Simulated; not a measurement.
Defect migration in epsilon TaN: Al-vacancy pair (Al on one host Ta site, one Ta site vacant), neutral cell. Computed with PBE, PAW (plane waves to 420 eV).

72-site cell at the relaxed PBE lattice, a 2×2×3 k-point mesh shifted by half a step along c, smearing 0.10 eV, spin-restricted, no finite-size correction. Static, classical nuclei. Spin-orbit coupling is left out. Forms of the defect that were not tried may lie lower.

Barriers: single points on a 4×4×4 k-point mesh shifted by half a step along c at the bands' geometries.

A. direct exchange of Al with the vacancy (Al-vacancy distance between ideal sites 2.92 Å throughout); the atom moves 1.83 Å along (0.00, 0.00, 0.63) of the unit cell; the moving atom starts with neighbours 3 N at 1.90 Å and ends with 3 N at 1.90 Å; the start lies 0.81 eV above the lowest site run; saddle order not checked, on a symmetry element.
B. direct exchange of Al with the vacancy (Al-vacancy distance between ideal sites 2.92 Å throughout); the atom moves 3.59 Å along (0.00, 0.00, 1.23) of the unit cell; the moving atom starts with neighbours 3 N at 1.95 Å and ends with 3 N at 1.95 Å; saddle order not checked, on a symmetry element.

A band can be held on a symmetry element, so unchecked saddle points there may be too high.

**Question.** Order them by forward barrier (lowest first) at the level PBE, PAW.

**Answer.** A (0.28 eV), B (1.97 eV)
